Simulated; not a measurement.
The reference is BiOF (space group P4/nmm, No. 129; a = 3.8006 Å, c = 6.2407 Å).

Calculations: unnamed code, PBE, PAW, cutoff 420 eV, no spin-orbit coupling.

One change was made to it. Results:

The c/a ratio drops by 0.008 to 1.634; the band gap increases by 0.782 eV (3.15 eV → 3.94 eV); the lattice parameter a shrinks by 33.6 pm (380.1 pm → 346.5 pm).

Question: Which of these changes matches the shifts?
A. pressure 50 GPa
B. pressure 7 GPa
C. pressure 3 GPa
D. pressure 15 GPa

Answer: A, pressure 50 GPa. For comparison, the band gap in the other runs: pressure 15 GPa gives 3.59 eV; pressure 7 GPa gives 3.38 eV; pressure 3 GPa gives 3.26 eV.

Spin-orbit coupling, missing from the scalar runs, can matter with Bi. Load acts through the strain it causes; cell and atoms are relaxed under it. Whether these cells are dynamically stable was not tested. Competing high-pressure phases were not computed.
